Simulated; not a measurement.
Antifluorite K2O was calculated with BLYP (PAW).

Settings: plane-wave cutoff 520 eV, 10×10×10 k mesh, Fermi–Dirac smearing 0.01 eV, scalar-relativistic PAW data made under PBE.

Properties against volume:

```csv
V (Å³/atom),P (GPa),direct gap at Γ (eV),smallest gap on the k mesh (eV)
22.051,1.82,2.393,1.916
22.520,1.15,2.296,1.847
22.989,0.54,2.204,1.781
23.458,0.00,2.116,1.718
23.927,-0.49,2.032,1.658
24.396,-0.92,1.953,1.600
24.866,-1.31,1.877,1.544
```

The fundamental gap (1.72 eV at the equilibrium volume, with added k points) lies elsewhere than Γ–Γ.
